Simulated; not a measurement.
SnO, response to strain

Consider SnO in the litharge type structure (space group P4/nmm, No. 129; a = 3.837 Å, c = 4.759 Å; layered, stacked along the Cartesian z axis). Axes: x, y, z lie along a, b, c of the conventional cell.

Strains are applied to the cell and any free atomic positions relax; under biaxial strain the out-of-plane vector relaxes too.

Computed with PBE-D3(BJ), no spin-orbit coupling.

Notes on the quantities. pressure: mean of the normal stresses, compression positive.

```tsv
variant	pressure	shortest interatomic distance	space group
base	0.0 GPa	2.241 Å	P4/nmm (No. 129)
biaxial strain +0.28 %, plane normal [001], relaxed out of plane	-0.3 GPa	2.244 Å	P4/nmm (No. 129)
biaxial strain +2.70 %, plane normal [001], relaxed out of plane	-2.7 GPa	2.267 Å	P4/nmm (No. 129)
isotropic strain +3.43 %	-4.0 GPa	2.280 Å	P4/nmm (No. 129)
uniaxial strain ε_yy = +1.24 %	-0.8 GPa	2.243 Å	Pmmn (No. 59)
uniaxial strain ε_zz = −5.98 %	?	?	P4/nmm (No. 129)
```

Q: Some entries are withheld; estimate them.

A: 
- uniaxial strain ε_zz = −5.98 %, pressure: 1.9 GPa
- uniaxial strain ε_zz = −5.98 %, shortest interatomic distance: 2.233 Å

Stability against distortions was not tested. The final runs are not spin-polarised.
